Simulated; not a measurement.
Unnamed-code run on a (100) slab of ZrB2 (cut from a parent of space group no. 191; 9 atoms in the cell): self-consistent single point.

Computed with PBE (plane waves, PAW; the unnamed code).

```
CELL_PARAMETERS angstrom
      3.18585     0.00000     0.00000
      0.00000     3.54765     0.00000
      0.00000     0.00000    21.35739
ATOMIC_POSITIONS crystal
  Zr 0.25000 0.00000 0.37082
  B  0.75000 0.50000 0.32776
  B  0.75000 0.50000 0.41388
  Zr 0.75000 0.00000 0.50000
  B  0.25000 0.50000 0.45694
  B  0.25000 0.50000 0.54306
  Zr 0.25000 0.00000 0.62918
  B  0.75000 0.50000 0.58613
  B  0.75000 0.50000 0.67224
```

Reference input (self-consistent single point, DFT, PBE, plane waves, default PAW files): basis.ecutwfc = 30.9 Ry; kpoints.mp_grid.grid = 9 9 1; hamiltonian.xc = pbe; hamiltonian.pseudopotentials = {kind: paw} (the program's default PAW files); scf.occupations.method = fermi_dirac; scf.occupations.width = 0.0073 Ry. This run's input differs from it in these lines:

Unnamed-code input:
```diff
@@ -16,3 +16,3 @@
 basis:
-  ecutwfc: 30.9 Ry
+  ecutwfc: 21.7 Ry
 kpoints:
```

Output (repeated stretches shortened):

```
SCF iter   1: F=—  HF=-13489.610010 eV  |F-HF|=—  |Δ(HF+E_count)|=         —  Δρ=5.49e-3  dr2=5.27e-1  ethr=1.77e-3  ⟨swp⟩=7.2  Hψ=4607  notcnv=0  defer=1
all-band conjugate gradients solve this SCF's bands
preconditioner: auto → LDOS
SCF iter   2: F=—  HF=-13489.568842 eV  |F-HF|=—  |Δ(HF+E_count)|=   4.12e-2  Δρ=2.10e-3  dr2=2.49e-2  ethr=9.75e-4  ⟨swp⟩=2.3  Hψ=1325  notcnv=0  defer=9
   [... lines left out ...]
SCF iter   4: F=—  HF=-13489.567723 eV  |F-HF|=—  |Δ(HF+E_count)|=   3.27e-5  Δρ=7.91e-5  dr2=1.88e-5  ethr=1.11e-6  ⟨swp⟩=2.9  Hψ=1631  notcnv=0  defer=9
SCF iter   5: F=—  HF=-13489.567787 eV  |F-HF|=—  |Δ(HF+E_count)|=   6.40e-5  Δρ=1.91e-5  dr2=9.72e-7  ethr=3.48e-8  ⟨swp⟩=2.1  Hψ=1551  notcnv=0  defer=8
SCF iter   6: F=—  HF=-13489.567788 eV  |F-HF|=—  |Δ(HF+E_count)|=   1.07e-6  Δρ=5.86e-6  dr2=2.27e-7  ethr=1.85e-10  ⟨swp⟩=12.5  Hψ=5157  notcnv=0
SCF iter   7: F=-13489.567788 eV  HF=-13489.567788 eV  |F-HF|=2.54e-9  |Δ(HF+E_count)|=   1.54e-8  Δρ=1.71e-6  dr2=8.12e-9  ethr=1.85e-10  ⟨swp⟩=5.0  Hψ=3215  notcnv=0
SCF 1 converged in 7 iterations: F = -13489.567788 eV  dr2 = 8.12e-9
Free energy (F): -13489.567788 eV
Internal energy: -13489.469892 eV  (E = F + TS)
E sigma→0 (E₀):  -13489.518840 eV
Entropy (-TS):   -0.097896 eV (-10.877 meV/atom)
Fermi energy:    2.612425 eV
--- Forces (eV/Å), atoms counted from 1 ---
  atom   1  Zr     0.00000000     0.00000000    -1.76493812
  atom   2  B      0.00000000     0.00000000     1.78163749
  atom   3  B      0.00000000     0.00000000    -0.13194351
  atom   4  Zr     0.00000000     0.00000000     0.00000000
  atom   5  B      0.00000000     0.00000000    -0.06383816
  atom   6  B      0.00000000     0.00000000     0.06383816
  atom   7  Zr     0.00000000     0.00000000     1.76493812
  atom   8  B      0.00000000     0.00000000     0.13194351
  atom   9  B      0.00000000     0.00000000    -1.78163749
--- Stress (GPa, compression-positive) ---
       -3.574209       0.000000       0.000000
        0.000000      -4.313779       0.000000
        0.000000       0.000000      -1.834160
  P = ⅓ Tr σ = -3.2407 GPa (-32.407 kbar)
  The stress holds the Pulay correction. Without it, at fixed plane waves, as pw.x and ABINIT print it: P = -4.5985 GPa
```

The run converged in 7 iterations. Against the reference run the free energy rises by 41.0 meV/atom and the largest force goes from 1.792 to 1.782 eV/Å.

The starting cell has typed, rounded lattice constants, without a prior relaxation at this level. The slab is cut from that crystal, and its faces are unrelaxed. Its lattice was rescaled by up to half a per cent. Spin polarisation is off, though cut faces can carry moments; the slab shows no gap. Forces in this geometry exceed 1 eV/Å. The cutoff lies below the one recommended for these files.
